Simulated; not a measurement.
The reference is Tl3VSe4 (space group I-43m, No. 217; a = 7.660 Å; a cell from a computed database, its experimental status unchecked). Axes: x, y, z lie along the cube axes.

Calculations: PBEsol (PAW, no spin-orbit coupling).

It is then changed as follows: every lattice vector is shortened by 0.86 %, atoms relaxed at fixed cell.

Stress of the strained cell less that of the base (GPa, compression positive):
```
   0.74    0.00    0.00
   0.00    0.74    0.00
   0.00    0.00    0.74
```

Task: Which secant stiffness values (nonlinear terms included at this strain) does this give?

Result: B = −ΔP/(ΔV/V₀) with ΔV/V₀ = -0.0256: B ≈ 29 GPa.

Stability against distortions was not tested. Starting moments died away, wholly or in part, for the base; another magnetic solution may exist. All final runs are without spin polarisation.
